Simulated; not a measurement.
TeO₂ (Pbca, No. 61; start mp-2125; cell taken from a computed entry), treated with HSE06 (plane waves, PAW).

Run with plane-wave cutoff 500 eV, 4×4×2 k mesh (along the axes of the cell as run), gaussian smearing 0.02 eV, scalar-relativistic PAW data made under PBE.

Cell (relaxed with r²SCAN):

```xyz
24
Lattice="5.5020 0.0000 0.0000 0.0000 5.6154 0.0000 0.0000 0.0000 12.3707" Properties=species:S:1:pos:R:3 pbc="T T T"
Te     2.8958     0.6749     4.7551
Te     2.6062     4.9405     7.6156
Te     5.3572     4.9405    10.9404
Te     0.1448     0.6749     1.4302
Te     0.1448     2.1328     7.6156
Te     5.3572     3.4826     4.7551
Te     2.6062     3.4826     1.4302
Te     2.8958     2.1328    10.9404
O      3.9549     2.3269     4.1575
O      1.5471     3.2885     8.2131
O      4.2981     3.2885    10.3429
O      1.2039     2.3269     2.0278
O      1.2039     0.4808     8.2131
O      4.2981     5.1346     4.1575
O      1.5471     5.1346     2.0278
O      3.9549     0.4808    10.3429
O      2.0027     3.7586    12.0193
O      3.4993     1.8569     0.3514
O      0.7483     1.8569     5.8339
O      4.7537     3.7586     6.5368
O      4.7537     4.6646     0.3514
O      0.7483     0.9509    12.0193
O      3.4993     0.9509     6.5368
O      2.0027     4.6646     5.8339
```

**Question.** What does this level give for the band gap?

**Answer.** 
- band gap = 3.42 eV (on the SCF k mesh)

Note: cell and atoms aren't relaxed at this level (largest force component 0.37 eV/Å, pressure -1.5 GPa).

Spin–orbit coupling is not included.

A start named mp-… is a Materials Project structure, which need not be a measured phase.
